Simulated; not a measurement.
Amorphous In24O38Si, 63 atoms at 6.38 g/cm³, one PBE-relaxed geometry, zone centre. Methods: PBE, scalar-relativistic without spin-orbit coupling; r2SCAN, scalar-relativistic without spin-orbit coupling; HSE06, scalar-relativistic without spin-orbit coupling. Plane waves to 420 eV (r2SCAN 500 eV); exact exchange is cut at the cell's faces. At PBE the levels at the filled edge of the gap are localised (band-tail or defect states), and the nearest spread-out levels lie 0.6 eV apart at the zone centre. These spacings are values of this one small cell. All rungs ran without spin polarisation.

Preparation: random packing, a CHGNet melt and quench, and a DFT relaxation. O atoms were pushed apart under 1.9 Å during the dynamics, to hinder bonds among them. The hot cell started wider than the set density and was brought back towards it in steps. It is the lowest in DFT energy of 2 quenches. It is a model cell: composition and starting density were chosen by hand, and all elements were melted together. No dispersion term was used. Its density started from a set value of 6.30 and ended at 6.38 g/cm³. Cooling (nominally 220 K/ps over its main leg) ran many orders faster than in experiment, which tends to leave more defects and strain. Values belong to this one cell and scatter from quench to quench. Volume and shape were free in the relaxation.

The relaxation ran on the zone centre alone. At PBE the level gap is 0.30 eV on a 2×2×2 Γ-centred mesh, and the spacing at the zone centre alone 0.31 eV.

Task: What zone-centre spacing does r2SCAN give, roughly?

Result: 0.71 eV (+0.40 eV against PBE).

Task: What zone-centre spacing does HSE06 give, roughly?

Result: 1.68 eV (+1.38 eV against PBE).

The highest filled and the lowest empty state spread over these numbers of atoms (participation numbers): PBE: 3.7 and 58.8; r2SCAN: 3.6 and 58.2; HSE06: 4.0 and 57.7.
